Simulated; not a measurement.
Input:

```
SiC
1.0
    0.00000     2.18988     2.14608
    2.18988     0.00000     2.14608
    2.18988     2.18988     0.00000
Si C
1 1
Direct
  0.00000   0.00000   0.00000
  0.25000   0.25000   0.25000
```

No spin polarisation.

Computed with PBE (PAW; 420 eV plane waves; without spin-orbit coupling). Γ-centred 13×13×13 mesh, Fermi–Dirac width 0.05 eV.

Predict the band gap, pressure and electron mass.

The band gap is 1.15 eV and the pressure (mean of the normal stresses, compression positive) is 4.43 GPa. The electron mass is 0.65 mₑ along k, 0.23 mₑ across (at X).

The cells carry an imposed strain or load. Masses are band curvatures over ±0.01 Å⁻¹ around the edge. Along k means along the line from Γ to the band edge. No phonon test of stability was made. The cell was made from SiC in the zinc blende structure (space group F-43m, No. 216) by this change: uniaxial strain ε_zz = −2.00 %.
